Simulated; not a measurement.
This concerns the energy of configuration A over configuration B. The value is E(A) − E(B).

Cell A: a supercell of 128 sites of SiC (4H, P6₃mc) with Si on a C site (4 Si at 2.16 Å); spin state with PBE: run without spin, k-point mesh 2×2×2.
```
CELL_PARAMETERS angstrom
     12.37648     0.00000     0.00000
     -6.18824    10.71835     0.00000
      0.00000     0.00000    10.12934
ATOMIC_POSITIONS crystal
  Si 0.16940 0.08470 0.94227
  Si 0.09451 0.18902 0.42957
  Si 0.00000 0.00000 0.71589
  Si 0.00000 0.00000 0.19078
  C  0.17096 0.08548 0.75653
  C  0.08550 0.17100 0.24410
  Si 0.00000 0.00000 0.50283
  C  0.00000 0.00000 0.00191
  Si 0.16680 0.33360 0.93781
  Si 0.08321 0.41947 0.43803
  Si 0.00002 0.25045 0.68834
  Si 0.00019 0.25203 0.18623
  C  0.16673 0.33345 0.74973
  C  0.08360 0.41762 0.25003
  C  0.99977 0.25561 0.50053
  C  0.00014 0.25171 0.00054
  Si 0.16663 0.58332 0.93762
  Si 0.08321 0.66375 0.43803
  Si 0.99982 0.49991 0.68775
  Si 0.99996 0.49998 0.18736
  C  0.16660 0.58330 0.74964
  C  0.08360 0.66597 0.25003
  C  0.99963 0.49981 0.50080
  C  0.99994 0.49997 0.00007
  Si 0.16680 0.83320 0.93781
  Si 0.09451 0.90549 0.42957
  Si 0.00002 0.74958 0.68834
  Si 0.00019 0.74816 0.18623
  C  0.16673 0.83327 0.74973
  C  0.08550 0.91450 0.24410
  C  0.99977 0.74417 0.50053
  C  0.00014 0.74843 0.00054
  Si 0.41735 0.08368 0.93714
  Si 0.33381 0.16691 0.43705
  Si 0.25042 0.99998 0.68834
  Si 0.25184 0.99981 0.18623
  C  0.41717 0.08358 0.74956
  C  0.33309 0.16654 0.24904
  C  0.25583 0.00023 0.50053
  C  0.25157 0.99986 0.00054
  Si 0.41735 0.33368 0.93714
  Si 0.33625 0.41947 0.43803
  Si 0.25042 0.25045 0.68834
  Si 0.25184 0.25203 0.18623
  C  0.41717 0.33359 0.74956
  C  0.33403 0.41762 0.25003
  C  0.25583 0.25561 0.50053
  C  0.25157 0.25171 0.00054
  Si 0.41668 0.58332 0.93762
  Si 0.33333 0.66667 0.43772
  Si 0.25008 0.50016 0.68768
  Si 0.25014 0.50029 0.18778
  C  0.41670 0.58330 0.74964
  C  0.33333 0.66667 0.24970
  C  0.25024 0.50049 0.50028
  C  0.25008 0.50016 0.00031
  Si 0.41668 0.83337 0.93762
  Si 0.33625 0.91679 0.43803
  Si 0.25008 0.74992 0.68768
  Si 0.25014 0.74986 0.18778
  C  0.41670 0.83340 0.74964
  C  0.33403 0.91640 0.25003
  C  0.25024 0.74976 0.50028
  C  0.25008 0.74992 0.00031
  Si 0.66632 0.08368 0.93714
  Si 0.58336 0.16673 0.43768
  Si 0.50009 0.00018 0.68775
  Si 0.50002 0.00004 0.18736
  C  0.66641 0.08358 0.74956
  C  0.58330 0.16660 0.24955
  C  0.50019 0.00037 0.50080
  C  0.50003 0.00006 0.00007
  Si 0.66667 0.33333 0.93744
  Si 0.58336 0.41664 0.43768
  Si 0.50013 0.25006 0.68738
  Si 0.50009 0.25004 0.18761
  C  0.66667 0.33333 0.74944
  C  0.58330 0.41670 0.24955
  C  0.50025 0.25013 0.50002
  C  0.50021 0.25010 0.00022
  Si 0.66632 0.58265 0.93714
  Si 0.58053 0.66375 0.43803
  Si 0.50009 0.49991 0.68775
  Si 0.50002 0.49998 0.18736
  C  0.66641 0.58283 0.74956
  C  0.58238 0.66597 0.25003
  C  0.50019 0.49981 0.50080
  C  0.50003 0.49997 0.00007
  Si 0.66640 0.83320 0.93781
  Si 0.58053 0.91679 0.43803
  Si 0.49984 0.74992 0.68768
  Si 0.49971 0.74986 0.18778
  C  0.66655 0.83327 0.74973
  C  0.58238 0.91640 0.25003
  C  0.49951 0.74976 0.50028
  C  0.49984 0.74992 0.00031
  Si 0.91530 0.08470 0.94227
  Si 0.83309 0.16691 0.43705
  Si 0.74955 0.99998 0.68834
  Si 0.74797 0.99981 0.18623
  C  0.91452 0.08548 0.75653
  C  0.83346 0.16654 0.24904
  C  0.74439 0.00023 0.50053
  C  0.74829 0.99986 0.00054
  Si 0.91632 0.33368 0.93714
  Si 0.83327 0.41664 0.43768
  Si 0.74994 0.25006 0.68738
  Si 0.74996 0.25004 0.18761
  C  0.91642 0.33359 0.74956
  C  0.83340 0.41670 0.24955
  C  0.74987 0.25013 0.50002
  C  0.74990 0.25010 0.00022
  Si 0.91632 0.58265 0.93714
  Si 0.83309 0.66619 0.43705
  Si 0.74994 0.49987 0.68738
  Si 0.74996 0.49991 0.18761
  C  0.91642 0.58283 0.74956
  C  0.83346 0.66691 0.24904
  C  0.74987 0.49975 0.50002
  C  0.74990 0.49979 0.00022
  Si 0.91530 0.83060 0.94227
  Si 0.81098 0.90549 0.42957
  Si 0.74955 0.74958 0.68834
  Si 0.74797 0.74816 0.18623
  C  0.91452 0.82904 0.75653
  C  0.82900 0.91450 0.24410
  C  0.74439 0.74417 0.50053
  C  0.74829 0.74843 0.00054
```

Cell B: a supercell of 128 sites of SiC (4H, P6₃mc) with Si on a C site (4 Si at 2.15–2.17 Å); spin state with PBE: run without spin, k-point mesh 2×2×2.
```
CELL_PARAMETERS angstrom
     12.37648     0.00000     0.00000
     -6.18824    10.71835     0.00000
      0.00000     0.00000    10.12934
ATOMIC_POSITIONS crystal
  Si 0.16667 0.08333 0.96450
  Si 0.08290 0.16710 0.43796
  Si 0.97725 0.98862 0.67878
  Si 0.99724 0.99862 0.19237
  Si 0.16667 0.08333 0.74983
  C  0.08312 0.16688 0.25065
  C  0.99566 0.99783 0.49401
  C  0.99587 0.99794 0.00750
  Si 0.16732 0.33402 0.93849
  Si 0.08346 0.41685 0.43774
  Si 0.99985 0.25015 0.68816
  Si 0.00004 0.24996 0.18767
  C  0.16692 0.33910 0.75013
  C  0.08349 0.41673 0.24957
  C  0.99987 0.25013 0.50088
  C  0.00011 0.24989 0.99986
  Si 0.16667 0.58334 0.93762
  Si 0.08346 0.66661 0.43774
  Si 0.99986 0.49993 0.68781
  Si 0.00003 0.50002 0.18772
  C  0.16623 0.58311 0.74995
  C  0.08349 0.66676 0.24957
  C  0.99997 0.49999 0.50031
  C  0.00001 0.50001 0.00031
  Si 0.16732 0.83330 0.93849
  Si 0.08290 0.91580 0.43796
  Si 0.99985 0.74971 0.68816
  Si 0.00004 0.75009 0.18767
  C  0.16692 0.82782 0.75013
  C  0.08312 0.91624 0.25065
  C  0.99987 0.74975 0.50088
  C  0.00011 0.75022 0.99986
  Si 0.41670 0.08268 0.93849
  Si 0.33420 0.16710 0.43796
  Si 0.26138 0.98862 0.67878
  Si 0.25138 0.99862 0.19237
  C  0.42218 0.08308 0.75013
  C  0.33376 0.16688 0.25065
  C  0.25217 0.99783 0.49401
  C  0.25206 0.99794 0.00750
  Si 0.41670 0.33402 0.93849
  Si 0.33509 0.42017 0.43505
  Si 0.26138 0.27275 0.67878
  Si 0.25138 0.25276 0.19237
  C  0.42218 0.33910 0.75013
  C  0.33497 0.41994 0.24963
  C  0.25217 0.25434 0.49401
  C  0.25206 0.25413 0.00750
  Si 0.41679 0.58359 0.93780
  Si 0.33348 0.66674 0.43724
  Si 0.25011 0.50287 0.68786
  Si 0.25026 0.50079 0.18729
  C  0.41696 0.58392 0.74963
  C  0.33351 0.66675 0.24958
  C  0.25017 0.50078 0.50035
  C  0.25018 0.50059 0.00038
  Si 0.41679 0.83321 0.93780
  Si 0.33509 0.91491 0.43505
  Si 0.25011 0.74724 0.68786
  Si 0.25026 0.74946 0.18729
  C  0.41696 0.83304 0.74963
  C  0.33497 0.91503 0.24963
  C  0.25017 0.74938 0.50035
  C  0.25018 0.74959 0.00038
  Si 0.66666 0.08333 0.93762
  Si 0.58339 0.16654 0.43774
  Si 0.50276 0.99989 0.68786
  Si 0.50054 0.99974 0.18729
  C  0.66689 0.08377 0.74995
  C  0.58324 0.16651 0.24957
  C  0.50062 0.99983 0.50035
  C  0.50041 0.99982 0.00038
  Si 0.66669 0.33334 0.93760
  Si 0.58339 0.41685 0.43774
  Si 0.50029 0.25015 0.68816
  Si 0.49991 0.24996 0.18767
  C  0.66693 0.33346 0.74971
  C  0.58324 0.41673 0.24957
  C  0.50025 0.25013 0.50088
  C  0.49978 0.24989 0.99986
  Si 0.66666 0.58334 0.93762
  Si 0.58326 0.66674 0.43724
  Si 0.50276 0.50287 0.68786
  Si 0.50054 0.50079 0.18729
  C  0.66689 0.58311 0.74995
  C  0.58325 0.66675 0.24958
  C  0.50062 0.50078 0.50035
  C  0.50041 0.50059 0.00038
  Si 0.66641 0.83321 0.93780
  Si 0.58326 0.91652 0.43724
  Si 0.50000 0.75000 0.68757
  Si 0.50000 0.75000 0.18761
  C  0.66608 0.83304 0.74963
  C  0.58325 0.91649 0.24958
  C  0.50000 0.75000 0.50007
  C  0.50000 0.75000 0.00045
  Si 0.91598 0.08268 0.93849
  Si 0.83315 0.16654 0.43774
  Si 0.74713 0.99989 0.68786
  Si 0.74921 0.99974 0.18729
  C  0.91090 0.08308 0.75013
  C  0.83327 0.16651 0.24957
  C  0.74922 0.99983 0.50035
  C  0.74941 0.99982 0.00038
  Si 0.91666 0.33334 0.93760
  Si 0.83333 0.41667 0.43770
  Si 0.75007 0.25014 0.68781
  Si 0.74998 0.24997 0.18772
  C  0.91654 0.33346 0.74971
  C  0.83333 0.41667 0.24964
  C  0.75001 0.25003 0.50031
  C  0.74999 0.24999 0.00031
  Si 0.91666 0.58331 0.93760
  Si 0.83315 0.66661 0.43774
  Si 0.75007 0.49993 0.68781
  Si 0.74998 0.50002 0.18772
  C  0.91654 0.58307 0.74971
  C  0.83327 0.66676 0.24957
  C  0.75001 0.49999 0.50031
  C  0.74999 0.50001 0.00031
  Si 0.91598 0.83330 0.93849
  Si 0.82983 0.91491 0.43505
  Si 0.74713 0.74724 0.68786
  Si 0.74921 0.74946 0.18729
  C  0.91090 0.82782 0.75013
  C  0.83006 0.91503 0.24963
  C  0.74922 0.74938 0.50035
  C  0.74941 0.74959 0.00038
```

Computed with an electronic-structure code (plane waves, PAW), the program's default PAW set, cutoff 420 eV, 500 eV for r2SCAN. The structures are at rest with PBE, within the held lattices; other levels are single points on them. Neutral cells; Fermi-Dirac smearing of at most 0.05 eV in the solids, energies taken to zero width. The lattices are those relaxed with PBE, so at other levels the solids can be strained, which adds to the spread. Larger cells are relaxed from a start prepared with the learned potential CHGNet till forces fall under 0.03 eV/Å, which some starts already meet. A dispersion term (D3(BJ), or D4 for r2SCAN) was computed beside these levels and is taken off wherever the name lacks it. No zero-point or thermal terms. The structures are the rest points that the relaxations reached, not proven lowest. No correction for cell size. Cell A has symmetry P3m1 within 0.02 Å and got no random move, so less symmetric positions, which may lie lower, weren't tried. Cell B has symmetry P3m1 within 0.02 Å and got no random move, so less symmetric positions, which may lie lower, weren't tried.

### Question
What is the computed value (HSE06)?

### Answer
-0.04 eV for A less B, too close to call.

### Question
What do the other levels give, and how wide is the spread?

### Answer
| Method | value (eV) | less HSE06 |
|---|---|---|
| PBE | -0.04 | 0.00 |
| r2SCAN | -0.04 | 0.00 |

The levels shown span only 0.00 eV, too little to tell them apart.

The program is a quantum-chemistry and plane-wave code.
